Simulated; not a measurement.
The parent structure is InSb in the zinc blende structure (space group F-43m, No. 216; a = 6.450 Å). Axes: x, y, z lie along the cube axes.

Structures relaxed with DFT with LDA, PAW potentials and a 420 eV plane-wave cutoff, no spin-orbit coupling.

Base:

Simulated powder pattern, Cu Kα1, λ = 1.54056 Å (kinematic, ideal powder, no thermal factors, no anomalous dispersion; the 10 strongest lines at most, above 2 %, up to 2θ = 90°):

| 2θ (°) | I/Imax (%) | hkl |
|---|---|---|
| 23.88 | 100 | (111) |
| 39.49 | 79 | (220) |
| 46.67 | 49 | (311) |
| 57.07 | 13 | (400) |
| 62.74 | 20 | (331) |
| 71.62 | 26 | (422) |
| 76.72 | 14 | (511) |
| 85.00 | 8.4 | (440) |
| 89.91 | 15 | (531) |

One thing is altered: biaxial strain +1.00 %, plane normal [001], relaxed out of plane (Cartesian); in-plane vectors clamped, the third vector and the atoms free.

**Question.** Predict the new powder pattern.

**Answer.** 
Simulated powder pattern, Cu Kα1, λ = 1.54056 Å (kinematic, ideal powder, no thermal factors, no anomalous dispersion; the 10 strongest lines at most, above 2 %, up to 2θ = 90°):

```tsv
2θ (°)	I/Imax (%)	hkl
23.81	100	(111)
39.08	27	(202)
39.52	52	(220)
46.28	33	(311)
47.04	16	(131)
56.46	9.0	(400)
62.76	13	(331)
71.09	18	(422)
71.97	8.6	(242)
75.89	7.4	(511)
```

The indices refer to the base's conventional cell with its axes relabelled: in the new pattern the middle index, k, runs along the plane normal (z), and h and l lie in the strained plane; one index is shown for lines that coincide. The space group is now I-4m2 (No. 119).

Whether these cells are dynamically stable was not tested. The final runs are not spin-polarised.
